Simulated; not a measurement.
Structure of amorphous Si20P2O45 (periodic cell):

```
O45P2Si20
1.0
    9.79382     0.00000     0.00000
    0.00000     9.79382     0.00000
    0.00000     0.00000     9.79382
Si P O
20 2 45
Direct
  0.54777   0.81197   0.20156
  0.65772   0.63810   0.44975
  0.02927   0.05981   0.06507
  0.16310   0.87324   0.88067
  0.77698   0.53357   0.94349
  0.28707   0.70874   0.29243
  0.57617   0.11407   0.25484
  0.67489   0.86984   0.67447
  0.51956   0.39659   0.92855
  0.92267   0.43672   0.43110
  0.39344   0.50817   0.48389
  0.57496   0.16489   0.57878
  0.01224   0.20880   0.65611
  0.75944   0.30962   0.76981
  0.35082   0.42809   0.19499
  0.94654   0.76957   0.06973
  0.97860   0.89393   0.63198
  0.00940   0.71049   0.36247
  0.83016   0.29340   0.15711
  0.31671   0.30225   0.69830
  0.26304   0.16019   0.25121
  0.45014   0.77149   0.89575
  0.84042   0.68523   0.97050
  0.39132   0.82900   0.25055
  0.66763   0.77941   0.53602
  0.32146   0.65186   0.44399
  0.10296   0.02600   0.91880
  0.38443   0.35747   0.84036
  0.16220   0.06346   0.17083
  0.94289   0.19935   0.07736
  0.81556   0.43500   0.07229
  0.54671   0.54591   0.53246
  0.89207   0.20860   0.77487
  0.68531   0.21169   0.17587
  0.92155   0.93427   0.09265
  0.82476   0.46344   0.79802
  0.28695   0.58159   0.18165
  0.30309   0.43352   0.59768
  0.83591   0.87217   0.72053
  0.91681   0.70528   0.22220
  0.67990   0.28824   0.62349
  0.62497   0.95611   0.22798
  0.61676   0.68554   0.29051
  0.37947   0.64118   0.86993
  0.89070   0.33373   0.30573
  0.33398   0.88892   0.89367
  0.42175   0.19003   0.63506
  0.62933   0.02407   0.64458
  0.41489   0.41391   0.34749
  0.63985   0.28169   0.88675
  0.46903   0.39365   0.08654
  0.16420   0.23889   0.71868
  0.04318   0.55050   0.40268
  0.56505   0.81402   0.78992
  0.24552   0.15320   0.39990
  0.53486   0.78832   0.03432
  0.79292   0.54198   0.45255
  0.00228   0.05448   0.59036
  0.10823   0.84078   0.72586
  0.14404   0.78695   0.30354
  0.41541   0.12612   0.19751
  0.97081   0.33546   0.55366
  0.23324   0.30644   0.18255
  0.61118   0.53836   0.92444
  0.09792   0.76418   0.99248
  0.96136   0.80133   0.49329
  0.57949   0.15183   0.41456
```

Methods: PBE, scalar-relativistic without spin-orbit coupling; r2SCAN, scalar-relativistic without spin-orbit coupling. Neutral PBE cell, which sets geometry, pressure and energy: sampling: a 2×2×2 Γ-centred mesh; Fermi-Dirac width 0.02 eV; no spin polarisation.

A CHGNet melt-quench gave the starting glass, which DFT then relaxed. O atoms were pushed apart under 1.9 Å during the dynamics, to hinder bonds among them. The hot cell started wider than the set density and was brought back towards it in steps. It is the lowest in DFT energy of 2 quenches. It is a model cell: composition and starting density were chosen by hand, and all elements were melted together. No dispersion term was used. Its density was set to 2.375 g/cm³ and ended at that value. The simulated quench (nominally 280 K/ps over its main leg) is rapid and tends to freeze in more defects than a deposited or slowly cooled glass has. One small periodic cell is one sample of the glass; other quenches scatter about these values. The volume was held where the preparation left it.

### Question
Give the pressure, the energy against reference phases and the spacing of the highest filled and lowest empty levels.

### Answer

The pressure on a 2×2×2 Γ-centred mesh is -0.37 GPa and the largest force and stress component on that mesh (the relaxation ran on the zone centre alone) is 0.03 eV/Å and 0.7 GPa. The energy relative to alpha cristobalite + P2O5 (Fdd2) (lowest mix at this level among the phases computed, not always the ambient ones) is 0.083 eV/atom, the level gap on a 2×2×2 Γ-centred mesh (PBE) is 4.65 eV and the level gap at the zone centre (PBE) is 4.64 eV. The level gap at the zone centre (r2SCAN) is 5.30 eV. The distance between the nearest levels spread over more than a fifth of the atoms or a third of the atoms of their main element (six at least) (PBE, zone centre) comes out as 5.35 eV.

### Question
At PBE and the zone centre, how localised are the states just below and above the Fermi level (participation number: the atoms over which a state spreads)?

### Answer
The highest filled state is spread over 2.3 atoms' worth, largest on O44, with weights by element (charge in smoothed Voronoi cells) O 0.94, P 0.04, Si 0.02. The lowest empty state is spread over 59.9 atoms' worth, largest on O43, with weights by element (charge in smoothed Voronoi cells) O 0.68, Si 0.28, P 0.03.

At PBE the levels at the filled edge of the gap are localised (band-tail or defect states), and the nearest spread-out levels lie 5.4 eV apart at the zone centre.

Neighbours within Si-Si 2.60 Å, Si-P 2.55 Å, Si-O 1.90 Å, P-P 2.50 Å, P-O 2.08 Å, O-O 1.58 Å count as bonded. Two cations that share two anions don't count as bonded, nor two that share one unless they lie closer than Si-Si 2.38 Å, Si-P 2.33 Å, P-P 2.29 Å.

Added carriers, by PBE, scalar-relativistic without spin-orbit coupling run with an electronic-structure code on the zone centre alone. Charged cells keep the cell fixed and stand in a uniform background, with no image correction, at a width of 0.01 eV; where the count is odd the moment is locked at 1 μB, unless the neutral cell bore moments. Each starts from the undistorted neutral geometry alone. PBE's self-interaction favours spread-out carriers, so it can miss traps that a hybrid finds.

### Question
What happens at PBE when the cell takes an extra electron and the atoms relax?

### Answer
Relaxation lowers the charged cell by 0.03 eV. The largest moves are O57 0.05 Å, O43 0.04 Å, O44 0.04 Å, O46 0.04 Å. The level that holds the added charge spreads over 58.4 atoms' worth, most on Si1 (weight 0.04): a carrier spread over the cell. No bond crosses its cut-off with a change of over 0.15 Å. Made neutral again at that geometry, the cell lies +0.03 eV from the neutral start.

### Question
What happens at PBE when the cell takes a hole and the atoms relax?

### Answer
Relaxation lowers the charged cell by 0.27 eV. The largest moves are O44 0.19 Å, P22 0.14 Å, O46 0.12 Å, O56 0.12 Å. The level that was emptied spreads over 3.8 atoms' worth, most on O44 (weight 0.47): a localised (trapped) carrier, which neighbours of that atom can share. No bond crosses its cut-off with a change of over 0.15 Å. Made neutral again at that geometry, the cell lies +0.56 eV from the neutral start.

A PBE run started with 1 μB on atoms that lack a bond or may hold spare charge lost its moments; other starts weren't tried.
